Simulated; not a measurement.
Output of an unnamed-code run (abridged):

```
WARN the atoms were moved onto the symmetric positions of the space group found under crystal.symmetry.tolerance 1.0e-5 (fractional …
WARN dft: RAYON_NUM_THREADS=1 ignored (pool sized by the plan → 1); use --threads N
Pseudopotentials: kind: paw
Pseudopotential: V, paw, valence charge 13
Pseudopotential: I, paw, valence charge 17
Crystal: 3 atoms, lattice volume = 105.413 Å³
Basis set: ecut = 420 eV, 2027 PW (Γ)
Bands: 30, of which v1, the nominal top of the filled ones, is band 24 counted from 1 (23 counted from 0)
Symmetry: 12 space group operations
Space group: P-3m1 (ITA 164), of the structure as read, at distance tolerance 4.7e-5 Å
Magnetic group: BNS 164.85 (UNI 1315), of the structure as read, at distance tolerance 4.7e-5 Å
k-points: 28 of 196
PAW frozen core: V, regenerated for the run's functional, and the local potential with it
PAW frozen core: I, regenerated for the run's functional, and the local potential with it
Initial density: superposition of atomic densities (chi_scale 0.1, normalization cell, long waves kept (reshape's long-wave potential 0.09 eV rms))
Starting moments: Σ|m| = 2 μB on 1 of 3 sites
Initial wavefunctions: pseudopotential atomic-orbital guess
Eigensolver: davidson
Functional: x = slater, c = lda
SCF iter   1: F=—  HF=-17573.608450 eV  |F-HF|=—  |Δ(HF+E_count)|=         —  Δρ=7.09e-2 (↑7.09e-2 ↓1.64e-2)  dr2=1.18e1  dr2_m=1.37e0  M=3.000 μB ∫|m|=3.422 μB  β_m=0.30  ethr=3.10e-3  ⟨swp⟩=6.9  Hψ=7381  notcnv=0
Mixer restart at iter 1: flushing history
all-band conjugate gradients solve this SCF's bands
preconditioner: auto → Resta (q_TF=auto, 2.385 Å⁻¹)
spin=Collinear: Resta preconditioning applied to the charge; magnetization (m = ρ↑ − ρ↓) channel mixes plain (no charge-response kernel on spin).
SCF iter   2: F=—  HF=-17573.321968 eV  |F-HF|=—  |Δ(HF+E_count)|=   2.86e-1  Δρ=3.29e-2 (↑3.29e-2 ↓1.27e-2)  dr2=2.79e0  dr2_m=3.75e-1  M=3.000 μB ∫|m|=3.265 μB  β_m=0.42  ethr=3.10e-3  ⟨swp⟩=3.4  Hψ=3412  notcnv=0  defer=68
SCF iter   3: F=—  HF=-17573.003455 eV  |F-HF|=—  |Δ(HF+E_count)|=   3.19e-1  Δρ=9.79e-3 (↑9.79e-3 ↓5.61e-3)  dr2=2.19e-1  dr2_m=3.24e-2  M=3.000 μB ∫|m|=3.231 μB  β_m=0.55  ethr=3.10e-3  ⟨swp⟩=3.2  Hψ=2743  notcnv=0  defer=68
SCF iter   4: F=—  HF=-17572.932390 eV  |F-HF|=—  |Δ(HF+E_count)|=   7.11e-2  Δρ=2.82e-3 (↑2.82e-3 ↓1.51e-3)  dr2=2.01e-2  dr2_m=7.35e-4  M=3.000 μB ∫|m|=3.234 μB  β_m=0.75  ethr=4.65e-4  ⟨swp⟩=3.4  Hψ=2873  notcnv=0  defer=65
SCF iter   5: F=—  HF=-17572.942020 eV  |F-HF|=—  |Δ(HF+E_count)|=   9.63e-3  Δρ=4.41e-4 (↑4.41e-4 ↓3.94e-4)  dr2=9.53e-4  dr2_m=3.97e-5  M=3.000 μB ∫|m|=3.241 μB  β_m=0.83  ethr=4.28e-5  ⟨swp⟩=2.4  Hψ=2738  notcnv=0  defer=62
SCF iter   6: F=—  HF=-17572.941983 eV  |F-HF|=—  |Δ(HF+E_count)|=   3.67e-5  Δρ=3.97e-4 (↑3.97e-4 ↓1.38e-4)  dr2=4.84e-4  dr2_m=2.24e-5  M=3.000 μB ∫|m|=3.243 μB  β_m=0.91  ethr=2.03e-6  ⟨swp⟩=2.0  Hψ=2231  notcnv=0  defer=62
SCF iter   7: F=—  HF=-17572.942057 eV  |F-HF|=—  |Δ(HF+E_count)|=   7.34e-5  Δρ=5.18e-5 (↑5.18e-5 ↓4.84e-5)  dr2=1.62e-5  dr2_m=4.61e-7  M=3.000 μB ∫|m|=3.242 μB  β_m=0.96  ethr=1.03e-6  ⟨swp⟩=2.1  Hψ=2136  notcnv=0  defer=62
SCF iter   8: F=—  HF=-17572.942065 eV  |F-HF|=—  |Δ(HF+E_count)|=   8.20e-6  Δρ=1.29e-5 (↑1.28e-5 ↓1.29e-5)  dr2=8.52e-7  dr2_m=7.30e-9  M=3.000 μB ∫|m|=3.241 μB  β_m=0.91  ethr=3.44e-8  ⟨swp⟩=2.5  Hψ=2768  notcnv=0  defer=62
SCF iter   9: F=—  HF=-17572.942065 eV  |F-HF|=—  |Δ(HF+E_count)|=   1.73e-7  Δρ=3.90e-6 (↑3.90e-6 ↓3.87e-6)  dr2=1.02e-7  dr2_m=1.84e-9  M=3.000 μB ∫|m|=3.241 μB  β_m=0.95  ethr=1.81e-9  ⟨swp⟩=2.0  Hψ=2887  notcnv=0  defer=62
SCF iter  10: F=-17572.942065 eV  HF=-17572.942065 eV  |F-HF|=4.61e-9  |Δ(HF+E_count)|=   7.81e-8  Δρ=2.43e-6 (↑2.43e-6 ↓1.45e-6)  dr2=2.10e-8  dr2_m=3.66e-10  M=3.000 μB ∫|m|=3.241 μB  ethr=2.13e-10  ⟨swp⟩=7.4  Hψ=7972  notcnv=0
SCF 1 converged in 10 iterations: F = -17572.942065 eV  dr2 = 2.10e-8
SCF converged after 10 iterations
Magnetization: 3.0000 μB (25.0000 up, 22.0000 down)
Absolute magnetization: 3.2443 μB (∫|ρ↑−ρ↓|, with the PAW one-centre terms)
Spin contamination: 0.0343 ħ² per cell (⟨S²⟩ above its minimum at these occupations)
Per-site moments (μB) at R_I (Å): [(2.6624810846660782, 1.1827560223982674), (-0.039440071708722116, 1.1827560223982674), (-0.03944007170872207, 1.1827560223982674)]
Free energy (F): -17572.942065 eV
Harris-Foulkes:  -17572.942065 eV  (|F-HF|=4.61e-9)
Internal energy: -17572.941964 eV  (E = F + TS)
E sigma→0 (E₀):  -17572.942014 eV
Entropy (-TS):   -0.000102 eV (-0.034 meV/atom)
Fermi energy:    7.255106 eV
--- Per-component energies (eV) ---
  E_band       = -1035.864463
  E_kinetic    = 711.987669
  E_local      = -6200.226666  (includes V_loc(G=0)·N_el)
  E_nonlocal   = -205.269446
  E_hartree    = 3060.186117
  E_xc         = -380.685131
  E_vxc        = -418.052409  (∫ρ·V_xc dr)
  E_paw        = -10386.103830  (= ΣΔE_a)
  E_vpaw       = -1044.668754  (= ΣTr[D̂ρ^β])
  E_aug_tail   = 0.000363  (compensation charges beyond the density's cutoff)
  E_ewald      = -4174.739620
  E_core_change = 1.908580  (= ΣΔE_core)
  E_smearing   = -0.000102  (= −TS)
  E_closure    = -0.000000  (closes the sum)
  Σ components = -17572.942065   (vs F -17572.942065, Δ=0.00e0)
--- Forces (eV/Å), atoms counted from 1 ---
  atom   1  V     -0.00000000    -0.00000000     0.00000000
  atom   2  I      0.00000000     0.00000000     0.64127992
  atom   3  I     -0.00000000     0.00000000    -0.64127992
  max |Σ_I F_I| component: 7.23e-20 eV/Å
--- Stress (GPa, compression-positive) ---
       -4.283748      -0.000000      -0.000000
       -0.000000      -4.283748      -0.000000
       -0.000000       0.000000      -4.009634
  P = ⅓ Tr σ = -4.1924 GPa (-41.924 kbar)
  The stress holds the Pulay correction. Without it, at fixed plane waves, as pw.x and ABINIT print it: P = -4.2241 GPa
--- Band table (eV; the first three rows and the last of 56) ---
  k-point 0 ↑: bands = ["-57.3365", "-38.7323", "-38.7323", "-38.7319", "-38.7319", "-38.7160", "-38.7160", "-38.7152", "-38.7152", "-38.7077", "-38.7074", "-31.5599", "-31.5241", "-31.5241", "-7.2237", "-6.5019", "1.5731", "3.5645", "3.5645", [...]
  k-point 1 ↑: bands = ["-57.3365", "-38.7323", "-38.7323", "-38.7319", "-38.7319", "-38.7160", "-38.7160", "-38.7153", "-38.7153", "-38.7077", "-38.7075", "-31.5599", "-31.5241", "-31.5241", "-7.1905", "-6.5484", "1.8047", "3.5754", "3.5754", [...]
  k-point 2 ↑: bands = ["-57.3365", "-38.7323", "-38.7323", "-38.7319", "-38.7319", "-38.7160", "-38.7160", "-38.7153", "-38.7153", "-38.7076", "-38.7075", "-31.5599", "-31.5241", "-31.5241", "-7.1520", "-6.6000", "2.1260", "3.5866", "3.5866", [...]
  k-point 27 ↓: bands = ["-54.8587", "-38.7423", "-38.7422", "-38.7420", "-38.7420", "-38.7253", "-38.7252", "-38.7249", "-38.7245", "-38.7162", "-38.7162", "-29.1464", "-29.0925", "-29.0898", "-6.4002", "-6.3393", "2.0482", "2.3126", "2.6969", [...]
```

The structure:

```xyz
3
Lattice="4.1287 0.0000 0.0000 -2.0644 3.5756 0.0000 0.0000 0.0000 7.1406" Properties=species:S:1:pos:R:3 pbc="T T T"
V      0.0000     0.0000     0.0000
I      2.0644     1.1919     5.5471
I      0.0000     2.3837     1.5935
```
Moments meant for the start (each program seeds them in its own way; μB, in the order of the atoms V I I): 2.0 0.0 0.0.

Problem. Write an input that gives this output.

Solution. Other spellings and defaults could give the same log, and not every line can be read from it. The input that was run (DFT, LDA (PW92), plane waves, default PAW files made with PBE):

Unnamed-code input:
```yaml
crystal:
  lattice:
    - [4.12871900, 0.00000000, 0.00000000]
    - [-2.06436000, 3.57557600, 0.00000000]
    - [0.00000000, 0.00000000, 7.14059800]
  atoms:
    - { symbol: V, position: [0.00000000, 0.00000000, 0.00000000], spin: 2.0 }
    - { symbol: I, position: [0.66666700, 0.33333300, 0.77684000] }
    - { symbol: I, position: [0.33333300, 0.66666700, 0.22316000] }
basis:
  ecutwfc: 420.0 eV
kpoints:
  mp_grid:
    grid: [7, 7, 4]
hamiltonian:
  xc: lda
  pseudopotentials:
    kind: paw
magnetization:
  spin_polarized: true
scf:
  occupations:
    method: fermi_dirac
    width: 0.05 eV
output:
  forces: true
  eigenvalues: true
  stress: true
```

The starting cell comes from a database of computed structures (which also holds hypothetical and non-ambient phases and stackings), without a prior relaxation at this level. Its lattice was rescaled by up to half a per cent. Spin-orbit coupling is off. With one magnetic atom in the cell only a parallel order is possible. With a pressure of about -4 GPa the cell is away from its equilibrium volume at this level. The unnamed code's pressure includes its estimate of the finite-basis (Pulay) stress.

The unnamed code is an electronic-structure program.
